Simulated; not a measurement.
Here is the system:

End structure of a flat layer of composition Al (1 atoms a cell), built from the crystal Al of space group 225, at the in-plane lattice given:

```xyz
1
Lattice="2.8638 0.0000 0.0000 1.4319 2.4801 0.0000 0.0000 0.0000 85.0000" Properties=species:S:1:pos:R:3 pbc="T T T"
Al     0.0000     0.0000     8.0000
```

Slab: 1 atoms; k 12x12x1, smearing 0.1 eV, dipole-corrected; all atoms relaxed; start symmetry kept, larger cells not searched; no spin, no spin-orbit, no U.

Problem. What work function of the top face does PBE with D3(BJ) dispersion run with an electronic-structure code give?

Solution. 4.32 eV
